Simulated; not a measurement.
**Li2Se: transverse stress against strain**

Li2Se (antifluorite, Fm-3m, 18.057 Å³/atom at rest, cube axes along x, y and z) under a strain ε along a cube axis (axis z), the other axes held. PBE in a plane-wave DFT program (PAW, default set), 420 eV, 10×10×10 Γ-centred mesh, Fermi-Dirac smearing 0.05 eV; ions are relaxed within the symmetry of each cell. Stress is positive for a compressed cell.

Here s stands for strain and y for stress xx.

| strain (%) | stress xx (GPa) |
|---|---|
| -1.50 | 0.28 |
| -1.00 | 0.18 |
| -0.50 | 0.09 |
| 0.00 | 0.00 |
| 0.50 | -0.08 |
| 1.00 | -0.16 |
| 1.50 | -0.24 |
| 3.00 | ? |

Problem. Using a straight line, estimate the missing y at s = 3.00 from the other rows, showing the fit.

Solution. Means: s 0, y 0.010. About the means, the sum of products is -1.2050 and the sum of squares of s is 7.0000; the slope is their ratio. Least squares gives y = 0.010 - 0.1721·s. Residuals (row less fit): 0.012, -0.002, -0.006, -0.010, -0.004, 0.002, 0.008; standard error 0.009 (degrees of freedom: 5). The slope gives the elastic constant C12 = 17.2 ± 0.3 GPa. At the withheld row, y = 0.010 - 0.1721 × 3.0 = -0.506 GPa. The calculation gives -0.46 GPa, 0.046 GPa above the prediction (6.2 % of the range of y in the table). The row lies outside the fitted rows, so this is an extrapolation. From the scatter of the fitted rows alone, a prediction at this place has a standard error of 0.013 GPa, so the miss is 3.5 times that.

One order more, fitted to all 13 runs of the series, follows each within 0.01, so the miss is the next term of a smooth law. Rows are the converged runs of the series near zero and its far end; series whose fitted rows scatter by over a few per cent of the range, as at a crossing or softening among them, aren't shown in this form. Most that stay on the fit to the last digits aren't either.
